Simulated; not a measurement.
## K2Sn2O3: element substitutions

Base system: K2Sn2O3 (space group R-3m, No. 166; a = 6.022 Å, c = 14.089 Å (hexagonal axes)).

Each row replaces one element on all its sites; cell and atoms are relaxed.

Levels (PAW): PBEsol (420 eV, scalar-relativistic without spin-orbit coupling); r2SCAN (500 eV, without spin-orbit coupling).

Pressures by level, all at the geometries relaxed with PBEsol:

| case | PBEsol | r2SCAN |
|---|---|---|
| base | 0.0 GPa | -0.1 GPa |
| O → F | 0.0 GPa | 0.5 GPa |
| Sn → Al | 0.0 GPa | -0.4 GPa |
| Sn → Sb | 0.0 GPa | -0.1 GPa |

Single points use the geometry relaxed with PBEsol. Their cutoffs differ, which shifts pressures a little. Whether these cells are dynamically stable was not tested. As relaxed here, K2Sn2F3, K2Al2O3 and K2Sb2O3 are hypothetical phases, not in the database extracts checked. All final runs are without spin polarisation. An odd electron count without spin: K2Sn2F3.
